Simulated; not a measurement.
Take Al in the fcc (Cu type) structure (space group Fm-3m, No. 225; a = 3.992 Å) as the base.

The other end (x = 1) is Cu in the fcc (Cu type) structure (space group Fm-3m, No. 225): 11.44 Å³/atom, gap zero.

Level of theory: DFT with r2SCAN, PAW potentials and a 500 eV plane-wave cutoff, no spin-orbit coupling.

For the base:

| Item | Value |
|---|---|
| Shortest interatomic distance | 2.823 Å |

Modification: a fraction x = 0.333 of the Al sites is given to Cu, ordered in a cell of 3 atoms (starting symmetry Immm) and fully relaxed.

Starting cell:

```yaml
crystal:
  lattice:
    - [0.00000, -1.93170, -1.93170]
    - [-3.86339, 0.00000, 0.00000]
    - [1.93170, 3.86339, -1.93170]
  atoms:
    - { symbol: Al, position: [0.00000, 0.00000, 0.00000] }
    - { symbol: Cu, position: [0.33333, 0.33333, 0.66667] }
    - { symbol: Al, position: [0.66667, 0.66667, 0.33333] }
```

**Question.** What happens to the mixing energy?

**Answer.** The mixing energy comes out as -0.06 eV/atom (to 0.01 eV only: unlike meshes or grids).

**Question.** What does the calculation give for the shortest interatomic distance after the change?

**Answer.** The shortest interatomic distance drops by 0.1614 Å to 2.661 Å.

**Question.** How does this affect the deviation of the volume from the linear?

**Answer.** The deviation of the volume from the linear (Vegard-type) interpolation amounts to -1.2 %.

Each cell is one ordered arrangement of few atoms, which overstates ordering effects compared with a random alloy. Stability against distortions was not tested. All final runs are without spin polarisation.
